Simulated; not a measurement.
Smallest direct gap on the k points sampled of CsH (Pm-3m, No. 221; start mp-632319; another space group than a measured phase of this formula) at several levels of theory

No measured value is used here.

| level (code) | value (eV) |
|---|---|
| PBEsol+SOC | 2.53 |
| r²SCAN+SOC | ? |
| HSE06 | 3.64 |
| HSE06+SOC | 3.63 |
| r²SCAN0 | 4.60 |

Question: What belongs in the gaps?

Answer: 
- r²SCAN+SOC, value (eV): 3.15

Computed values are for a static lattice. Levels without +SOC have no spin–orbit coupling; where heavier elements are present it shifts gaps, mostly down, and can invert bands.  Values are at the PBEsol cell. Cutoffs and k meshes differ between the levels. The program's density-functional and Hartree–Fock values are scalar-relativistic unless marked +SOC, with PAW data made under PBE.

A start named mp-… is a Materials Project structure, which can be a computed phase never made.
